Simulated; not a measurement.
**GeTe (Fm-3m, No. 225, 2 atoms in the cell; start mp-2612)**

Calculation: r²SCAN0 (PAW).

Settings: plane-wave cutoff 520 eV, 8×8×8 k mesh, Fermi–Dirac smearing 0.01 eV, scalar-relativistic PAW data made under PBE.

Cell (relaxed with PBEsol):

```xyz
2
Lattice="0.0000 2.9527 2.9527 2.9527 0.0000 2.9527 2.9527 2.9527 0.0000" Properties=species:S:1:pos:R:3 pbc="T T T"
Ge     0.0000     0.0000     0.0000
Te     2.9527     2.9527     2.9527
```

For GeTe (Fm-3m, No. 225, 2 atoms in the cell; start mp-2612), the band gap is 0.69 eV (on the SCF k mesh). The direct gap at Γ is 7.38 eV.

Note: cell and atoms aren't relaxed at this level (pressure 1.5 GPa).

Spin–orbit coupling is not included; with these elements it can move the gap by several tenths of an eV or more.

A start named mp-… is a Materials Project structure, which need not be a measured phase.
